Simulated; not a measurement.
Defect: Au vacancy in Al2Au (Fm-3m), neutral cell. Calculation: PBE, PAW (plane waves to 420 eV).

Settings: 48 host sites, the relaxed PBE lattice, a 2×2×3 k-point mesh shifted by half a step, smearing 0.10 eV, spin-restricted, no image-charge correction. No zero-point or tunnelling terms. Spin-orbit coupling is left out. Forms of the defect that were not tried may lie lower.

Barriers: single points on a 3×3×5 k-point mesh shifted by half a step at the bands' geometries.

Relaxed starting cell (atoms counted from 1):

```xyz
47
Lattice="12.1220 0.0000 0.0000 0.0000 12.1220 0.0000 0.0000 0.0000 6.0610" Properties=species:S:1:pos:R:3 pbc="T T T"
Al     1.5023     4.5374     4.5446
Al     1.4225    10.6984     4.6531
Al     7.5857     4.5356     4.5619
Al     7.5833    10.6188     4.5455
Al     1.4244     1.4291     4.6522
Al     1.5029     7.5880     4.5443
Al     7.5832     1.5081     4.5450
Al     7.5857     7.5908     4.5624
Au    -0.0027     6.0638     0.0104
Au     6.0578     0.0024     0.0105
Au     6.0584     6.0629     0.0107
Al     1.4234     1.4278     1.4295
Al     1.5027     7.5882     1.5375
Al     7.5832     1.5080     1.5373
Al     7.5857     7.5907     1.5204
Al     1.5024     4.5379     1.5373
Al     1.4256    10.6962     1.4309
Al     7.5857     4.5356     1.5206
Al     7.5834    10.6193     1.5371
Au    -0.0030     2.9697     3.0409
Au    -0.0027     9.1560     3.0407
Au     6.0583     3.0287     3.0412
Au     6.0585     9.0981     3.0413
Al     4.5309     4.5357     1.5203
Al     4.5335    10.6183     1.5370
Al    10.6137     4.5380     1.5375
Al    10.6948    10.6997     1.4272
Al     4.5331     1.5081     1.5376
Al     4.5308     7.5909     1.5198
Al    10.6920     1.4297     1.4303
Al    10.6138     7.5882     1.5378
Au     2.9656     0.0017     3.0411
Au     3.0236     6.0629     3.0410
Au     9.1509     0.0024     3.0410
Au     9.0929     6.0629     3.0413
Al     4.5326     1.5079     4.5447
Al     4.5311     7.5905     4.5623
Al    10.6941     1.4271     4.6536
Al    10.6134     7.5882     4.5446
Al     4.5308     4.5358     4.5618
Al     4.5331    10.6190     4.5451
Al    10.6142     4.5375     4.5446
Al    10.6909    10.6955     4.6494
Au     2.9990     3.0046     0.0106
Au     2.9996     9.1217     0.0100
Au     9.1175     3.0042     0.0102
Au     9.1171     9.1223     0.0115
```

End state 1 differs by these moves (Å; atoms that move under 0.08 Å are left out):

```tsv
atom	element	Δx	Δy	Δz
2	Al	-1.21	1.21	1.23
5	Al	0.14	0.14	-0.15
12	Al	0.08	0.04	0.06
17	Al	0.14	-0.15	0.24
21	Au	-0.03	-0.08	0.01
27	Al	-0.04	-0.09	0.06
32	Au	0.08	0.03	0.01
38	Al	-0.03	0.04	-0.10
43	Al	-0.14	-0.14	-0.14
```

Problem. Predict the forward and backward barriers to end state 1 from PBE, PAW.

Solution. forward 0.43 eV, backward 0.061 eV; at the saddle point atom 2 has neighbours 2 Al at 2.62, Al at 2.64, 2 Al at 2.89, Al at 2.94 Å. The saddle point's order was not checked, and it lies on a symmetry element of the cell, where a band can be held.
